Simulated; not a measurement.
# BeS: biaxial strain +0.50 %, plane normal [001], relaxed out of plane

Take BeS in the zinc blende structure (space group F-43m, No. 216; a = 4.838 Å) as the base. Axes: x, y, z lie along the cube axes.

It is then changed as follows: tensile biaxial strain of 0.50 % in the plane normal to [001], as in epitaxy on a mismatched substrate; the out-of-plane cell vector and the atoms relax.

Calculations: DFT with PBEsol, PAW potentials and a 420 eV plane-wave cutoff, spin-orbit coupling left out. Γ-centred 12×12×12 mesh, Fermi–Dirac width 0.05 eV.

The volume per atom grows by 0.08 Å³ (14.16 Å³ → 14.24 Å³) and the space group changes from F-43m (No. 216) to I-4m2 (No. 119). The shortest interatomic distance increases by 0.004 Å, from 2.095 Å to 2.099 Å and the energy increases by 0.4 meV/atom. The band gap falls by 0.07 eV (2.91 eV → 2.84 eV) and the gap character comes out as indirect, Γ → M. The smallest direct gap decreases by 0.02 eV (5.54 eV → 5.52 eV) and the electron mass changes from 0.80 mₑ along k, 0.28 mₑ across (at X) to 0.79 mₑ along k, 0.28 mₑ across (at M, which is the cubic cell's X point along the plane normal). The hole mass amounts to 0.33 mₑ out of plane, 0.54 mₑ in plane (at Γ) and the valence-band top at Γ (three highest levels, from the VBM) changes from 0.00, 0.00, 0.00 eV to 0.00, -0.05, -0.05 eV. The out-of-plane strain amounts to -0.41 % and the mean in-plane stress (compression positive) comes out as -0.9 GPa.

Final structure (turned so that z lies along the plane normal):

```
BeS
1.0
    3.43814     0.00000     0.00000
    0.00000     3.43814     0.00000
    1.71907    -1.71907     2.40902
Be S
1 1
Direct
  0.00000   0.00000   0.00000
  0.75000   0.75000   0.50000
```

Masses are band curvatures over ±0.01 Å⁻¹ around the edge. Along k means along the line from Γ to the band edge. Stability against distortions was not tested. Labels are those of the standard path for the cell's own space group.
